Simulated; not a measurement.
Unnamed-code run on Br (Cmce, 4 atoms in the cell): self-consistent single point.

Computed with PBE with spin-orbit coupling, PAW files (plane waves; the unnamed code).

```
Br
1.0
    2.24022    -3.33533     0.00000
    2.24022     3.33533     0.00000
    0.00000     0.00000     8.72087
Br
4
Direct
  0.86100   0.86100   0.88900
  0.63900   0.63900   0.38900
  0.36100   0.36100   0.61100
  0.13900   0.13900   0.11100
```

Reference input (self-consistent single point, DFT, PBE, plane waves, PAW files): kpoints.mp_grid.grid = 5 5 2; hamiltonian.xc = pbe; hamiltonian.pseudopotentials = {kind: paw} (the program's default PAW files); scf.occupations.method = fermi_dirac; scf.occupations.width = 0.0007 Ry. This run's input differs from it in these lines:

Unnamed-code input:
```diff
@@ -14,3 +14,6 @@
   xc: pbe
-  pseudopotentials: { paw: { folder: ./paw }, kind: paw }
+  pseudopotentials: { paw: { folder: ./paw }, kind: paw_fr }
+magnetization:
+  noncollinear: true
+  spin_orbit: true
 scf:
```

Log, with long lists cut:

```
SCF iter   1: F=—  HF=-11134.441829 eV  |F-HF|=—  |Δ(HF+E_count)|=         —  Δρ=3.62e-2  dr2=1.13e0  dr2_m=0.00e0 (ungated)  ethr=3.10e-3  |M|=0.00e0 ∫|m|=0.00e0 μB  |m|>n=0.0e0 m-floor=0.0e0 τ_xc=0.0e0  β_m=0.30  ⟨swp⟩=11.7  Hψ=1953  notcnv=0
all-band conjugate gradients solve this SCF's bands
preconditioner: auto → Resta (q_TF=auto, 2.111 Å⁻¹)
   [... lines left out ...]
SCF iter   6: F=—  HF=-11134.044196 eV  |F-HF|=—  |Δ(HF+E_count)|=   1.31e-4  Δρ=1.52e-5  dr2=2.97e-7  dr2_m=0.00e0 (ungated)  ethr=2.74e-8  |M|=0.00e0 ∫|m|=0.00e0 μB  |m|>n=0.0e0 m-floor=0.0e0 τ_xc=0.0e0  β_m=0.97  ⟨swp⟩=2.0  Hψ=488  notcnv=0  defer=72
SCF iter   7: F=-11134.044196 eV  HF=-11134.044196 eV  |F-HF|=1.81e-8  |Δ(HF+E_count)|=   5.50e-7  Δρ=2.52e-6  dr2=7.54e-9  dr2_m=0.00e0 (ungated)  ethr=3.57e-10  |M|=0.00e0 ∫|m|=0.00e0 μB  |m|>n=0.0e0 m-floor=0.0e0 τ_xc=0.0e0  ⟨swp⟩=12.0  Hψ=1595  notcnv=0
SCF 1 converged in 7 iterations: F = -11134.044196 eV  dr2 = 7.54e-9
Magnetization: |M| = 0.0000 μB,  M = (+0.0000, +0.0000, +0.0000) μB
Absolute magnetization: 0.0000 μB (∫|m|)
  site 0: m = (+0.0000, +0.0000, +0.0000) μB, |m| = 0.0000 μB  (R = 0.95 Å)
  site 1: m = (+0.0000, +0.0000, +0.0000) μB, |m| = 0.0000 μB  (R = 0.95 Å)
  site 2: m = (+0.0000, +0.0000, +0.0000) μB, |m| = 0.0000 μB  (R = 0.95 Å)
  site 3: m = (+0.0000, +0.0000, +0.0000) μB, |m| = 0.0000 μB  (R = 0.95 Å)
Free energy (F): -11134.044196 eV
Internal energy: -11134.044196 eV  (E = F + TS)
E sigma→0 (E₀):  -11134.044196 eV
Fermi energy:    2.872658 eV
--- Forces (eV/Å), atoms counted from 1 ---
  atom   1  Br    -0.34585264     0.00000000    -0.69828212
  atom   2  Br     0.34585264    -0.00000000    -0.69828212
  atom   3  Br    -0.34585264     0.00000000     0.69828212
  atom   4  Br     0.34585264    -0.00000000     0.69828212
--- Stress (GPa, compression-positive) ---
        1.512665       0.000000       0.000000
        0.000000       1.582162      -0.000000
        0.000000      -0.000000       2.917427
  P = ⅓ Tr σ = 2.0041 GPa (20.041 kbar)
  The stress holds the Pulay correction. Without it, at fixed plane waves, as pw.x and ABINIT print it: P = 1.9988 GPa
```

The run converged in 7 iterations. Against the reference run the pressure hardly changes (1.91 to 2.00 GPa), the largest force goes from 0.737 to 0.779 eV/Å and the gap on the mesh goes from 1.791 to 1.712 eV.

The starting cell has typed, rounded lattice constants, without a prior relaxation at this level. Its lattice was rescaled by a random factor within 2.5 % of one. The unnamed code's pressure includes its estimate of the finite-basis (Pulay) stress.
